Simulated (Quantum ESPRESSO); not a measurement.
A working Quantum ESPRESSO input for SiP2O7 (P2_1/c, 40 atoms in the cell) (DFT, LDA (PZ), plane waves, GBRV 1.5 ultrasoft (LDA) pseudopotentials):

```fortran
&control
    calculation = 'scf'
    prefix = 'sip2o7'
    outdir = './work'
    pseudo_dir = './'
    tprnfor = .true.
    tstress = .true.
/
&system
    ibrav = 0
    celldm(1) = 8.923078891
    nat = 40
    ntyp = 3
    ecutwfc = 40
    ecutrho = 200
    occupations = 'fixed'
    nbnd = 118
/
&electrons
    conv_thr = 1.0d-9
/
ATOMIC_SPECIES
Si    28.0850  si_lda_v1.uspp.F.UPF
P     30.9738  p_lda_v1.5.uspp.F.UPF
O     15.9990  o_lda_v1.2.uspp.F.UPF
ATOMIC_POSITIONS crystal
Si    0.375210000    0.350810000    0.153560000
Si    0.624790000    0.649190000    0.846440000
Si    0.624790000    0.850810000    0.346440000
Si    0.375210000    0.149190000    0.653560000
P     0.774650000    0.197800000    0.052460000
P     0.225350000    0.802200000    0.947540000
P     0.225350000    0.697800000    0.447540000
P     0.774650000    0.302200000    0.552460000
P     0.102020000    0.018250000    0.303340000
P     0.897980000    0.981750000    0.696660000
P     0.897980000    0.518250000    0.196660000
P     0.102020000    0.481750000    0.803340000
O     0.680150000    0.264240000    0.163530000
O     0.319850000    0.735760000    0.836470000
O     0.319850000    0.764240000    0.336470000
O     0.680150000    0.235760000    0.663530000
O     0.093110000    0.237680000    0.069530000
O     0.906890000    0.762320000    0.930470000
O     0.906890000    0.737680000    0.430470000
O     0.093110000    0.262320000    0.569530000
O     0.492540000    0.187870000    0.867370000
O     0.507460000    0.812130000    0.132630000
O     0.507460000    0.687870000    0.632630000
O     0.492540000    0.312130000    0.367370000
O     0.834780000    0.425930000    0.626070000
O     0.165220000    0.574070000    0.373930000
O     0.165220000    0.925930000    0.873930000
O     0.834780000    0.074070000    0.126070000
O     0.341400000    0.536160000    0.760810000
O     0.658600000    0.463840000    0.239190000
O     0.658600000    0.036160000    0.739190000
O     0.341400000    0.963840000    0.260810000
O     0.932210000    0.564190000    0.856350000
O     0.067790000    0.435810000    0.143650000
O     0.067790000    0.064190000    0.643650000
O     0.932210000    0.935810000    0.356350000
O     0.262280000    0.390070000    0.937390000
O     0.737720000    0.609930000    0.062610000
O     0.737720000    0.890070000    0.562610000
O     0.262280000    0.109930000    0.437390000
K_POINTS automatic
4 2 2  0 0 0
CELL_PARAMETERS alat
   1.000000000     0.000000000     0.000000000
   0.000000000     2.546211369     0.000000000
  -0.966983136     0.000000000     1.617914648
```

The run converged in 13 iterations: free energy E − TS -14558.8211 eV; top of the valence band (on the code's own zero) 4.04 eV; gap on the k-point mesh 6.22 eV; pressure -0.23 GPa; largest force (vector length) 0.537 eV/Å. Each of these slips is then made, one at a time:

(1)
```diff
-CELL_PARAMETERS alat
+CELL_PARAMETERS bohr
```

(2)
```diff
-    ecutrho = 200
```

Predict the outcome of each change.


(1) The cell or its scale given twice. The program stopped before any SCF iteration.
```
Error in routine cell_base_init (1):
lattice parameter specified twice
```

(2) The density cutoff falls back to its default, four times ecutwfc, which is somewhat lower than the value set before but makes no real difference here. The run converged in 13 iterations, and against the sound input the free energy stays essentially unchanged (within 1 meV/atom), the pressure stays at -0.23 GPa, the largest force stays at 0.537 eV/Å and the gap on the mesh stays at 6.220 eV.

The starting cell comes from a database of computed structures (which also holds hypothetical and non-ambient phases and stackings), without a prior relaxation at this level.

Left out of this page: 3 runs of the series outside the window shown, repeating another row's setting, or not comparable.
